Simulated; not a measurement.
Time series of an NVE run of Li3OCl (antiperovskite; a metastable compound), cell Li81Cl27O27, begun in the crystal structure [in the run: it stayed crystalline; density 1.99 g/cm³]. Calculation: PBE (plane waves, PAW). Free energies are counted from the first row's. On the run's last frame a denser k-mesh moved the forces by 0.002 eV/Å rms, the static pressure by -0.06 GPa and the free energy by -2 meV/atom, which is about how far such values are converged.

```csv
t (fs),F − F0 (eV),E_kin (eV),P (GPa)
0.0,0.000,4.823,-0.06
24.0,-0.529,5.352,-0.06
48.0,-0.576,5.399,-0.03
72.0,0.027,4.796,-0.04
96.0,-0.466,5.289,-0.03
120.0,0.181,4.643,0.04
144.0,-0.527,5.349,-0.13
168.0,-0.674,5.496,-0.07
192.0,-0.032,4.854,0.12
216.0,-0.223,5.045,-0.08
240.0,-0.686,5.509,-0.06
264.0,0.184,4.641,0.03
288.0,-0.155,4.979,-0.01
312.0,-0.475,5.297,-0.07
336.0,-0.206,5.028,-0.07
360.0,-0.378,5.201,-0.08
384.0,-0.153,4.977,-0.11
408.0,-0.240,5.064,-0.16
432.0,-0.666,5.489,-0.19
456.0,-0.121,4.944,-0.04
480.0,-0.420,5.241,-0.09
504.0,-0.522,5.344,-0.10
528.0,0.040,4.785,0.07
552.0,-0.115,4.939,-0.04
576.0,-0.343,5.166,-0.17
600.0,-0.776,5.598,-0.13
624.0,-0.201,5.022,-0.02
648.0,-0.413,5.234,-0.04
672.0,-0.272,5.094,0.03
696.0,-0.396,5.219,0.01
720.0,-0.321,5.144,-0.19
744.0,-0.534,5.356,-0.03
768.0,-0.177,5.000,-0.05
792.0,-0.374,5.197,-0.17
816.0,-0.188,5.011,-0.04
840.0,-0.170,4.992,-0.09
864.0,-0.396,5.219,-0.05
888.0,-0.655,5.478,-0.03
912.0,-0.484,5.306,-0.07
936.0,-0.398,5.220,-0.07
960.0,-0.138,4.961,-0.11
984.0,-0.522,5.343,-0.11
1008.0,-0.189,5.012,-0.11
1032.0,-0.262,5.086,-0.02
1056.0,-0.319,5.141,-0.03
1080.0,-0.323,5.146,-0.12
1104.0,-0.472,5.294,-0.01
1128.0,-0.198,5.020,-0.04
1152.0,-0.332,5.154,-0.06
1176.0,-0.454,5.276,-0.10
1200.0,-0.480,5.302,-0.13
1224.0,0.056,4.768,-0.03
1248.0,-0.040,4.863,0.04
1272.0,-0.502,5.324,-0.05
1296.0,-0.236,5.059,-0.04
1320.0,-0.177,5.000,-0.14
1344.0,-0.653,5.474,-0.16
1368.0,-0.068,4.891,-0.06
1392.0,-0.202,5.025,-0.01
1416.0,-0.242,5.065,-0.05
1440.0,-0.470,5.291,-0.03
1464.0,-0.281,5.102,-0.08
```

Q: Estimate the mean temperature and pressure of the run and judge its energy conservation.

A: With 3N − 3 = 402 degrees of freedom, T = 2⟨E_kin⟩/((3N − 3)k_B) = 296 K over all steps; mean pressure -0.06 ± 0.01 GPa; F + E_kin drifts by 0.00 meV/atom per ps, negligible against the kinetic energy of 38 meV/atom.
